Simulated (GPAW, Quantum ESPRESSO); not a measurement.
A GPAW input for a self-consistent single point of WSi₂ (P1, 3 atoms in the cell) (DFT PBE, plane waves, GPAW PAW datasets PBE (gpaw-data 1.0.1)):

```python
from ase import Atoms
from ase.units import GPa
from gpaw import GPAW, PW

atoms = Atoms(['Si', 'Si', 'W'],
              cell=[[-1.605000, 1.605000, 3.915000],
                    [1.605000, -1.605000, 3.915000],
                    [1.605000, 1.605000, -3.915000]],
              scaled_positions=[[0.664740, 0.660768, -0.000426],
                                [0.324344, 0.335239, -0.027560],
                                [0.010916, 0.003994, 0.027986]],
              pbc=True)

calc = GPAW(mode=PW(600),
            xc='PBE',
            kpts=(7, 7, 9),
            occupations={'name': 'methfessel-paxton', 'width': 0.136, 'order': 0},
            nbands=-7,
            convergence={'forces': 0.001},
            symmetry={'symmorphic': False, 'tolerance': 0.0005},
            maxiter=150,
            txt='-')

atoms.calc = calc

energy = atoms.get_potential_energy()
print('Energy (eV):', round(energy, 6))
forces = atoms.get_forces()
print('Forces (eV/Ang):')
print(forces.round(5))
stress = atoms.get_stress()
print('Stress (GPa, Voigt):', (stress / GPa).round(4))
```

Question: Translate this input to Quantum ESPRESSO.

Answer: This is the input that was run; spellings and numerical settings could be chosen otherwise.

```fortran
&CONTROL
    calculation = 'scf',
    prefix = 'wsi2',
    outdir = './tmp/',
    pseudo_dir = './',
    tprnfor = .true.,
    tstress = .true.,
/
&SYSTEM
    ibrav = 0,
    nat = 3,
    ntyp = 2,
    ecutwfc = 40,
    ecutrho = 320,
    occupations = 'smearing',
    smearing = 'gauss',
    degauss = 0.0099958,
/
&ELECTRONS
    conv_thr = 1.0d-10,
/
ATOMIC_SPECIES
Si    28.0850  si_pbe_v1.uspp.F.UPF
W    183.8400  w_pbe_v1.2.uspp.F.UPF
CELL_PARAMETERS {angstrom}
  -1.605000000     1.605000000     3.915000000
   1.605000000    -1.605000000     3.915000000
   1.605000000     1.605000000    -3.915000000
ATOMIC_POSITIONS {angstrom}
Si   -0.007058790    0.005691330    5.191031610
Si   -0.026747325   -0.061720275    2.690164845
W     0.033807720    0.056027340   -0.051192540
K_POINTS {automatic}
7 7 9  0 0 0
```

Basis settings and potentials, where a program has them, do not carry over. This input uses DFT, PBE, plane waves, GBRV 1.5 ultrasoft (PBE) pseudopotentials.

The starting cell has typed, rounded lattice constants, without a prior relaxation at this level. Its atoms were displaced at random from the sites of space group no. 139.
